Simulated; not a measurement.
Response to strain in Rh

Base system: Rh in the fcc (Cu type) structure (space group Fm-3m, No. 225; a = 3.782 Å; relaxed with 0.1 eV smearing). Axes: x, y, z lie along the cube axes.

Strains are applied to the cell and any free atomic positions relax; under biaxial strain the out-of-plane vector relaxes too.

Calculations: unnamed code, PBEsol, PAW, cutoff 420 eV, spin-orbit coupling left out.

Candidates:
(a) biaxial strain −2.00 %, plane normal [001], relaxed out of plane
(b) biaxial strain −0.50 %, plane normal [001], relaxed out of plane
(c) biaxial strain +3.00 %, plane normal [001], relaxed out of plane
(d) biaxial strain −1.00 %, plane normal [001], relaxed out of plane
(e) biaxial strain −1.50 %, plane normal [001], relaxed out of plane

Notes on the quantities. in-plane stress: mean in-plane stress (compression positive).

### Question
Order them by in-plane stress, lowest first.

### Answer
(c) biaxial strain +3.00 %, plane normal [001], relaxed out of plane (-12.3 GPa), (b) biaxial strain −0.50 %, plane normal [001], relaxed out of plane (+2.5 GPa), (d) biaxial strain −1.00 %, plane normal [001], relaxed out of plane (+5.2 GPa), (e) biaxial strain −1.50 %, plane normal [001], relaxed out of plane (+7.9 GPa), (a) biaxial strain −2.00 %, plane normal [001], relaxed out of plane (+10.8 GPa)

Stability against distortions was not tested. The final runs are not spin-polarised. Rh lies near a magnetic instability that expansion can trigger; it was not tested.
